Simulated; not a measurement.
Co vacancy (V_Co) in CoAl (Pm-3m) (start: the Co site; 54-site cell, 4×4×4 shifted sampling), Co-rich (Δμ(Co) = 0.00 eV; only phases computed here count, gases as isolated molecules at 0 K). Level of theory: PBE, PAW (plane waves to 420 eV). In charge state 0 (not spin-polarised) the formation energy is 1.28 eV. The crystal has 4.31 × 10^22 Co sites per cm³.

Q: Estimate the equilibrium concentration at 1300 K in the dilute limit, leaving out vibrational entropy and degeneracy.

A: kT = 0.1120 eV; c = N exp(−E_f / kT) = 4.31 × 10^22 × exp(−11.4) ≈ 5 × 10^17 cm^-3. An error of 0.2 eV in E_f moves this by a factor of 6.
